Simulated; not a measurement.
Alloy series in ZrSe2

The reference is ZrSe2 in the CdI2 type structure (space group P-3m1, No. 164; layered, stacked along the Cartesian z axis).

```
ZrSe2
1.0
    3.66191     0.00000     0.00000
   -1.83095     3.17131     0.00000
    0.00000     0.00000     5.84167
Zr Se
1 2
Direct
  0.00000   0.00000   0.00000
  0.33333   0.66667   0.27503
  0.66667   0.33333   0.72497
```

The other end (x = 1) is ZrO$_{2}$ in the CdI2 type structure (space group P-3m1, No. 164; a hypothetical phase, not in the database extracts checked; layered, stacked along the Cartesian z axis): 13.51 Å³/atom, gap 3.92 eV; this end may not be an ambient phase.

O replaces a fraction x of Se; each row is one arrangement (x, atoms in the cell, starting space group or random), fully relaxed.

The values are results of PBEsol-D3(BJ) (PAW; 420 eV plane waves; no spin-orbit coupling), not measurements.

Notes on the quantities. mixing energy: to 0.01 eV only: unlike meshes or grids; against an end that may be hypothetical.

```json
[
 {"variant": "base", "band gap": "zero", "mixing energy": "–", "volume per atom": "22.61 Å³"},
 {"variant": "x(O) = 0.25, 12 atoms, P2/m", "band gap": "0.41 eV", "mixing energy": "0.00 eV/atom", "volume per atom": "19.83 Å³"},
 {"variant": "x(O) = 0.25, 6 atoms, Pm", "band gap": "zero", "mixing energy": "+0.05 eV/atom", "volume per atom": "20.76 Å³"},
 {"variant": "x(O) = 0.375, 12 atoms, Pm", "band gap": "0.09 eV", "mixing energy": "+0.04 eV/atom", "volume per atom": "18.68 Å³"},
 {"variant": "x(O) = 0.625, 12 atoms, Pm", "band gap": "zero", "mixing energy": "+0.09 eV/atom", "volume per atom": "16.98 Å³"},
 {"variant": "x(O) = 0.667, 9 atoms, C2/m", "band gap": "0.64 eV", "mixing energy": "-0.01 eV/atom", "volume per atom": "16.25 Å³"},
 {"variant": "x(O) = 0.75, 12 atoms, P2_1/m", "band gap": "0.86 eV", "mixing energy": "+0.06 eV/atom", "volume per atom": "16.35 Å³"},
 {"variant": "x(O) = 0.875, 12 atoms, Pm", "band gap": "1.00 eV", "mixing energy": "+0.03 eV/atom", "volume per atom": "15.05 Å³"}
]
```

These are small ordered cells, not random alloys; other orderings at the same x differ. Whether these cells are dynamically stable was not tested. The final runs are not spin-polarised. Under x(O) = 0.667, 9 atoms, C2/m the cell changed shape so far that it is another structure. Gaps under 0.05 eV, about the width of the smearing, are given as zero. A zero or small gap of ZrSe2, Zr2Se3O, Zr4Se5O3 and Zr4Se3O5 can be the functional's error rather than a property of the material.
